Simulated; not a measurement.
## A computed series for PbTe: pressure series

Consider PbTe in the rock salt structure (space group Fm-3m, No. 225).

```cif
data_PbTe
_chemical_formula_sum 'Te1 Pb1'
_space_group_name_H-M_alt 'P 1'
_space_group_IT_number 1
_cell_length_a 4.55516
_cell_length_b 4.55516
_cell_length_c 4.55516
_cell_angle_alpha 60.000
_cell_angle_beta 60.000
_cell_angle_gamma 60.000
loop_
_space_group_symop_operation_xyz
  'x, y, z'
loop_
_atom_site_label
_atom_site_type_symbol
_atom_site_fract_x
_atom_site_fract_y
_atom_site_fract_z
_atom_site_occupancy
Te1 Te 0.00000 0.00000 0.00000 1
Pb1 Pb 0.50000 0.50000 0.50000 1
```

Cell and atoms are relaxed at each pressure.

Levels (PAW): PBEsol (420 eV, no spin-orbit coupling); r2SCAN (500 eV, scalar-relativistic without spin-orbit coupling); HSE06 (420 eV, no spin-orbit coupling).

Band gaps by level, all at the geometries relaxed with PBEsol:

```tsv
case	PBEsol	r2SCAN	HSE06
base	0.65 eV	1.00 eV	1.09 eV
pressure −2 GPa	0.75 eV	1.10 eV	1.21 eV
pressure −1 GPa	0.70 eV	1.05 eV	1.15 eV
pressure 3 GPa	0.51 eV	0.85 eV	0.92 eV
pressure 7 GPa	0.34 eV	0.66 eV	0.72 eV
pressure 15 GPa	zero	0.34 eV	0.37 eV
pressure 75 GPa	zero	zero	–
pressure 100 GPa	zero	zero	–
```

Single points use the geometry relaxed with PBEsol. HSE06 gaps are upper bounds (no full band path). The mesh was chosen for an insulator and is coarse for the gapless case. Spin-orbit coupling, left out here, strongly narrows the gap of PbTe, so these gaps are much wider than with it, and the gap would close at lower pressure. Load acts through the strain it causes; cell and atoms are relaxed under it. Whether these cells are dynamically stable was not tested. No other phases were tried under pressure. Real PbTe leaves the rock salt structure well below the highest pressures here, so those rows describe a hypothetical cell. All final runs are without spin polarisation. Gaps under 0.05 eV, about the width of the smearing, are given as zero. At 15 GPa the zero gap depends on the functional: r2SCAN and HSE06 still give an open gap there.
